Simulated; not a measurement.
Step 7 of the relaxation of H interstitial in alpha quartz, charge +1: positions (Å) and forces (eV/Å). The numbers are results of PBE, PAW (plane waves to 420 eV), not measurements. 2×2×2 Γ-centred k-points, no spin polarisation. The relaxation began from host sites, with small random moves. Other starts of this defect can end lower.

```
73
Lattice="10.0423 0.0000 0.0000 -5.0211 8.6968 0.0000 0.0000 0.0000 11.0190" Properties=species:S:1:pos:R:3:forces:R:3 pbc="T T T"
Si    -1.2191     2.0490     1.8386    0.1201    0.1550    0.0280
Si     2.3692     0.0054     3.6563    0.0297    0.0437    0.0139
Si     1.2848     2.3244     0.0167    0.1848    0.3269    0.1626
O     -1.1013     3.2025     2.9827   -0.0664   -0.0248    0.0879
O      0.2329     1.8097     1.1411   -0.0519   -0.0757   -0.1230
O      1.4230     1.1039     4.3816   -0.0280   -0.0301    0.0146
O      0.8320     3.6427     4.8060   -0.0622    0.0009    0.0509
O      3.2693     0.7282     2.4928   -0.0616    0.0009   -0.0553
O      2.6714     2.8003     0.8144    0.0609   -0.2445   -0.0730
Si    -1.1792     2.0564     7.3696   -0.0079    0.0084    0.0326
Si     2.4014     0.0238     9.1832   -0.0583    0.0701   -0.0348
Si     1.3203     2.2618     5.5199   -0.0246    0.0065    0.0035
O     -1.0452     3.2221     8.5010   -0.0557    0.0058    0.0031
O      0.2623     1.7972     6.6669   -0.0059   -0.0530    0.0034
O      1.4941     1.1678     9.9185    0.0871    0.0255    0.0868
O      0.8175     3.7346    10.3622   -0.0832   -0.1940   -0.1295
O      3.3444     0.6901     8.0471    0.0199   -0.0352   -0.0318
O      2.7701     2.5360     6.1975    0.0069   -0.0153   -0.0243
Si    -3.7391     6.4036     1.8608    0.1238   -0.0288    0.0031
Si    -0.1495     4.3008     3.6982   -0.0269   -0.0299    0.0108
Si    -1.2493     6.6336    -0.0061    0.0290   -0.1423    0.0060
O     -3.6147     7.5857     2.9631   -0.0355    0.0431   -0.0453
O     -2.3103     6.1584     1.1301   -0.0701    0.0543   -0.0711
O     -1.0566     5.4681     4.3593   -0.0658   -0.0123    0.0153
O     -1.6730     8.0086     4.7600    0.0326   -0.0092   -0.0792
O      0.7916     4.9678     2.5205   -0.0346    0.0680    0.0986
O      0.1968     6.8944     0.7257    0.0892    0.0393   -0.0813
Si    -3.6867     6.4489     7.3425    0.0064    0.0013   -0.0048
Si    -0.1322     4.3731     9.1840    0.0763   -0.0784    0.1240
Si    -1.1882     6.6363     5.4911   -0.0113    0.0374    0.0262
O     -3.5816     7.6093     8.4874   -0.0378   -0.0250    0.0584
O     -2.2531     6.1725     6.6309    0.0010    0.0641    0.0168
O     -1.1048     5.4582     9.9059   -0.0296    0.0855   -0.1485
O     -1.6872     8.0272    10.3218   -0.0012    0.0067    0.0496
O      0.8341     5.0601     8.0742   -0.0951    0.0007   -0.0666
O      0.2552     6.8949     6.1939    0.0169    0.0181   -0.0350
Si     3.7843     2.1357     1.8671   -0.0873    0.0429   -0.0566
Si     7.4357    -0.0153     3.6778   -0.0149    0.1099    0.0675
Si     6.3151     2.2875    -0.0008   -0.0110   -0.0096    0.0844
O      3.9294     3.2561     3.0340    0.0744   -0.0712   -0.0434
O      5.1967     1.8671     1.1121   -0.0570   -0.0267   -0.0522
O      6.4780     1.0956     4.3693   -0.0474   -0.0173   -0.0483
O      5.8773     3.6463     4.8323    0.0220    0.0007   -0.0017
O      8.3676     0.6512     2.5284   -0.0177   -0.0530   -0.0983
O      7.7539     2.5332     0.7138   -0.0694   -0.0523    0.0417
Si     3.8396     2.0555     7.3234   -0.0204   -0.0269   -0.0613
Si     7.3868    -0.0065     9.1973    0.0264    0.0409   -0.1001
Si     6.3588     2.2525     5.5190    0.0324    0.0084   -0.0050
O      3.9717     3.2233     8.4475    0.0283   -0.0041    0.0036
O      5.2820     1.7721     6.6364    0.0017   -0.0609   -0.0079
O      6.4445     1.1046     9.9070   -0.0165   -0.0553    0.0971
O      5.8607     3.6682    10.2943    0.0492    0.0228   -0.0260
O      8.3739     0.6806     8.1017    0.0587   -0.0265    0.0883
O      7.7922     2.5276     6.2356    0.0060   -0.1097   -0.0012
Si     1.1962     6.3781     1.8672   -0.4075   -0.0712    0.2288
Si     4.9208     4.3454     3.7272   -0.0625   -0.0536    0.0237
Si     3.8184     6.5451    -0.0684    0.3772    0.1558   -0.2781
O      1.4877     7.5424     2.9282    0.3707   -0.0762   -0.1290
O      2.6254     5.7973     1.0198    0.0321   -0.9668   -0.1825
O      3.9601     5.4648     4.4033    0.0387    0.0133   -0.0004
O      3.3450     7.9999     4.8114   -0.0386   -0.0358   -0.0136
O      5.8392     5.0205     2.5631    0.0084   -0.0075   -0.0133
O      5.1802     6.8253     0.7330   -0.1869   -0.0574    0.2793
Si     1.3138     6.4296     7.3385   -0.0327   -0.0471    0.0530
Si     4.9386     4.3226     9.1288    0.0390   -0.1080   -0.0067
Si     3.8372     6.6293     5.5336   -0.0112   -0.0183    0.0282
O      1.4205     7.5921     8.4773   -0.0033    0.0097   -0.0016
O      2.7655     6.1567     6.6623   -0.0002    0.0326    0.0172
O      3.9309     5.3992     9.8419   -0.0474    0.0052   -0.0150
O      3.2708     7.9347    10.3636   -0.3738   -0.0291    0.1790
O      5.8771     5.0559     8.0357   -0.0017    0.0307    0.0101
O      5.2770     6.9175     6.2212    0.0014    0.0281    0.0074
H      2.5379     4.7454     0.9272    0.3698    1.4202    0.0405
```

The cell's energy here lies 0.24 eV above the relaxed end, reached after 13 steps.
